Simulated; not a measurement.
```xyz
36
Lattice="3.8952 0.0000 0.0000 0.0000 3.8952 0.0000 0.0000 0.0000 49.5195" Properties=species:S:1:pos:R:3 pbc="T T T"
Al     0.0000     0.0000    -0.0030
P      1.9476     0.0000     1.3723
Al     1.9476     1.9476     2.7483
P      0.0000     1.9476     4.1245
Al     0.0000     0.0000     5.5006
P      1.9476     0.0000     6.8767
Al     1.9476     1.9476     8.2527
P      0.0000     1.9476     9.6288
Al     0.0000     0.0000    11.0049
P      1.9476     0.0000    12.3809
Al     1.9476     1.9476    13.7570
P      0.0000     1.9476    15.1331
Al     0.0000     0.0000    16.5092
P      1.9476     0.0000    17.8853
Al     1.9476     1.9476    19.2606
P      0.0000     1.9476    20.6312
Ga     0.0000     0.0000    22.0116
P      1.9476     0.0000    23.3874
Ga     1.9476     1.9476    24.7622
P      0.0000     1.9476    26.1373
Ga     0.0000     0.0000    27.5125
P      1.9476     0.0000    28.8877
Ga     1.9476     1.9476    30.2629
P      0.0000     1.9476    31.6381
Ga     0.0000     0.0000    33.0133
P      1.9476     0.0000    34.3885
Ga     1.9476     1.9476    35.7637
P      0.0000     1.9476    37.1389
Ga     0.0000     0.0000    38.5141
P      1.9476     0.0000    39.8893
Ga     1.9476     1.9476    41.2645
P      0.0000     1.9476    42.6397
Ga     0.0000     0.0000    44.0148
P      1.9476     0.0000    45.3896
Ga     1.9476     1.9476    46.7654
P      0.0000     1.9476    48.1458
```

Methods: PBE (plane waves to 420 eV, PAW); HSE06 (plane waves to 420 eV, PAW). Geometries and values that name no level are of the first. No spin–orbit coupling; PBE gaps are too small against experiment. Its k-point mesh 6×6×1, Fermi–Dirac width 0.01 eV. HSE06 ran on meshes of its own (5×5×4); its edges and gaps are taken over the mesh and over extra points off it, mostly where PBE has its edges.

This cell holds two materials in layers. Name them, and give its gap and band alignment.

A (001) superlattice of 8 double layers of AlP and 10 of GaP (both in the zinc blende type), in-plane lattice that of AlP; the cell holds Al8P18Ga10. Offsets are the edge of GaP less that of AlP.
| Property | Result |
|---|---|
| PBE gap of the superlattice over the mesh and listed points off it | 1.27 eV |
| valence offset, GaP less AlP (PBE) | +0.49 eV |
| conduction offset, GaP less AlP (PBE) | +0.43 eV |
| alignment (PBE) | type II (staggered) |
| valence offset, GaP less AlP (HSE06 edges on the PBE line-up) | +0.53 eV |
| conduction offset, GaP less AlP (HSE06 edges on the PBE line-up) | +0.54 eV |
| alignment (HSE06 edges on the PBE line-up) | type II (staggered) |
